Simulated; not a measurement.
The starting structures come from a database of crystals and need not be the phases stable at ambient conditions.

Evanescent states of CaP (P-62m, not sure to be the ambient phase, 12 atoms a cell, 24.2 Å³ an atom) along the normal of (100)

Calculation: r2SCAN (plane waves, PAW).

The gap is the functional's own. No spin-orbit coupling. Mid-gap values are interpolated on the energy grid.

Energies count from the valence-band top; κ is the least over a 6×4 mesh across the current.

| E (eV) | κ (1/Å) | where |
|---|---|---|
| 0.03 | 0.060 | Γ |
| 0.07 | 0.102 | Γ |
| 0.12 | 0.129 | Γ |
| 0.17 | 0.151 | Γ |
| 0.23 | 0.169 | Γ |
| 0.28 | 0.184 | Γ |
| 0.33 | 0.197 | Γ |
| 0.38 | 0.208 | Γ |
| 0.42 | 0.219 | Γ |
| 0.47 | 0.213 | Γ |
| 0.53 | 0.191 | off Γ |
| 0.57 | 0.147 | off Γ |
| 0.62 | 0.035 | off Γ |

Question: How thick must the barrier be to attenuate the transmission by 10^4 when the electrodes' Fermi level lies at 0.47 eV, and what attenuation does that film give at 0.62 eV?

Answer: d = 4 ln 10 / (2 × 0.213) = 21.6 Å. At 0.62 eV it gives 4 × 0.035/0.213 = 0.7 decades.
